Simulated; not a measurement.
A self-consistent single point of CaS (Fm-3m, 2 atoms in the cell) with the unnamed code.

Level of theory: PBEsol, default PAW files made with PBE (plane waves; the unnamed code).

The change in words: lattice scaled by 0.98; kpoints.mp_grid.grid: 8 8 8 → 14 14 14. Reference geometry:
```
CELL_PARAMETERS angstrom
      0.00000     2.83647     2.83647
      2.83647     0.00000     2.83647
      2.83647     2.83647     0.00000
ATOMIC_POSITIONS crystal
  Ca 0.00000 0.00000 0.00000
  S  0.50000 0.50000 0.50000
```

Reference input (self-consistent single point, DFT, PBEsol, plane waves, default PAW files made with PBE): basis.ecutwfc = 30.9 Ry; kpoints.mp_grid.grid = 8 8 8; hamiltonian.xc = pbesol; hamiltonian.pseudopotentials = {kind: paw} (the program's default PAW files); scf.occupations.method = fermi_dirac; scf.occupations.width = 0.0007 Ry. This run's input differs from it in these lines:

Unnamed-code input:
```diff
@@ -2,5 +2,5 @@
   lattice:
-    - [0.000000, 2.836465, 2.836465]
-    - [2.836465, 0.000000, 2.836465]
-    - [2.836465, 2.836465, 0.000000]
+    - [0.000000, 2.779736, 2.779736]
+    - [2.779736, 0.000000, 2.779736]
+    - [2.779736, 2.779736, 0.000000]
   atoms:
@@ -11,3 +11,3 @@
 kpoints:
-  mp_grid: { grid: [8, 8, 8] }
+  mp_grid: { grid: [14, 14, 14] }
 hamiltonian:
```

Log, with long lists cut:

```
SCF iter   1: F=—  HF=-2683.044420 eV  |F-HF|=—  |Δ(HF+E_count)|=         —  Δρ=4.23e-3  dr2=1.19e-2  ethr=1.77e-3  ⟨swp⟩=7.3  Hψ=9004  notcnv=0
all-band conjugate gradients solve this SCF's bands
preconditioner: auto → none
SCF iter   2: F=—  HF=-2683.040149 eV  |F-HF|=—  |Δ(HF+E_count)|=   4.27e-3  Δρ=1.25e-3  dr2=4.10e-4  ethr=7.45e-5  ⟨swp⟩=2.1  Hψ=2811  notcnv=0
SCF iter   3: F=—  HF=-2683.040119 eV  |F-HF|=—  |Δ(HF+E_count)|=   3.08e-5  Δρ=5.15e-4  dr2=7.82e-5  ethr=2.56e-6  ⟨swp⟩=2.1  Hψ=2384  notcnv=0
SCF iter   4: F=—  HF=-2683.040149 eV  |F-HF|=—  |Δ(HF+E_count)|=   3.00e-5  Δρ=1.31e-4  dr2=3.63e-6  ethr=4.89e-7  ⟨swp⟩=2.2  Hψ=1547  notcnv=0
iter 5 did not close the SCF: its close was put off for the readings that it lacked (scf_convergence_deferred on its scf_iter line)
SCF iter   5: F=-2683.040150 eV  HF=-2683.040150 eV  |F-HF|=2.61e-8  |Δ(HF+E_count)|=   1.15e-6  Δρ=9.74e-6  dr2=4.75e-8  ethr=2.27e-8  ⟨swp⟩=2.0  Hψ=1648  notcnv=0
SCF iter   6: F=-2683.040150 eV  HF=-2683.040150 eV  |F-HF|=8.54e-10  |Δ(HF+E_count)|=  7.83e-10  Δρ=2.07e-6  dr2=1.62e-9  ethr=2.97e-10  ⟨swp⟩=2.6  Hψ=4382  notcnv=0
SCF 1 converged in 6 iterations: F = -2683.040150 eV  dr2 = 1.62e-9
Free energy (F): -2683.040150 eV
Internal energy: -2683.040150 eV  (E = F + TS)
E sigma→0 (E₀):  -2683.040150 eV
Fermi energy:    7.690430 eV
--- Forces (eV/Å), atoms counted from 1 ---
  atom   1  Ca    -0.00000000     0.00000000     0.00000000
  atom   2  S      0.00000000    -0.00000000     0.00000000
--- Stress (GPa, compression-positive) ---
        2.637836       0.000000      -0.000000
       -0.000000       2.637836      -0.000000
       -0.000000      -0.000000       2.637836
  P = ⅓ Tr σ = 2.6378 GPa (26.378 kbar)
  The stress holds the Pulay correction. Without it, at fixed plane waves, as pw.x and ABINIT print it: P = 2.6359 GPa
```

The run converged in 6 iterations. Against the reference run the free energy goes up by 5.0 meV/atom, the pressure goes from -1.25 to 2.64 GPa and the gap on the mesh goes from 2.211 to 2.051 eV.

The starting cell has typed, rounded lattice constants, without a prior relaxation at this level. Its lattice was rescaled by up to half a per cent. For this run, on top of that: lattice scaled by 0.98. The unnamed code's pressure includes its estimate of the finite-basis (Pulay) stress.
